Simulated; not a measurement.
Here is the system:

End structure of the (10-10) surface of wurtzite BeO in its 1x1 cell (cut with top plane Be + O, bottom plane Be + O), outermost plane spacing 0.78 Å in the ideal cut:

```yaml
crystal:
  lattice:
    - [2.71181, 0.00000, 0.00000]
    - [0.00000, 4.40449, 0.00000]
    - [0.00000, 0.00000, 29.00000]
  atoms:
    - { symbol: Be, position: [0.50000, 0.03147, 0.29333] }
    - { symbol: O, position: [0.50000, 0.36926, 0.28540] }
    - { symbol: Be, position: [0.00000, 0.49481, 0.30705] }
    - { symbol: O, position: [0.00000, 0.87527, 0.30953] }
    - { symbol: Be, position: [0.00000, 0.00068, 0.36647] }
    - { symbol: O, position: [0.00000, 0.37372, 0.36545] }
    - { symbol: Be, position: [0.50000, 0.49402, 0.39148] }
    - { symbol: O, position: [0.50000, 0.87439, 0.39182] }
    - { symbol: Be, position: [0.50000, 0.99737, 0.44626] }
    - { symbol: O, position: [0.50000, 0.37430, 0.44614] }
    - { symbol: Be, position: [0.00000, 0.49631, 0.47290] }
    - { symbol: O, position: [0.00000, 0.87442, 0.47293] }
    - { symbol: Be, position: [0.00000, 0.99631, 0.52710] }
    - { symbol: O, position: [0.00000, 0.37442, 0.52707] }
    - { symbol: Be, position: [0.50000, 0.49736, 0.55374] }
    - { symbol: O, position: [0.50000, 0.87430, 0.55386] }
    - { symbol: Be, position: [0.50000, 0.99402, 0.60852] }
    - { symbol: O, position: [0.50000, 0.37439, 0.60818] }
    - { symbol: Be, position: [0.00000, 0.50068, 0.63353] }
    - { symbol: O, position: [0.00000, 0.87372, 0.63455] }
    - { symbol: Be, position: [0.00000, 0.99481, 0.69295] }
    - { symbol: O, position: [0.00000, 0.37527, 0.69047] }
    - { symbol: Be, position: [0.50000, 0.53147, 0.70667] }
    - { symbol: O, position: [0.50000, 0.86926, 0.71460] }
```

Set-up: 24 atoms, Be12O12, 12.5 Å thick at the start; mesh 9x6x1; 0.025 eV smearing; dipole correction on; all atoms relaxed; symmetry of the start imposed; no spin, no spin-orbit, no U.

Question: What electron affinity (the ionisation potential less the bulk band gap) does PBE give?

Answer: -0.15 eV

Question: Give the surface energy (mean of both faces) at the level PBE.

Answer: 1.30 J/m²

Question: What is the computed ionisation potential (bulk valence edge below the top vacuum level) (PBE)?

Answer: 7.30 eV
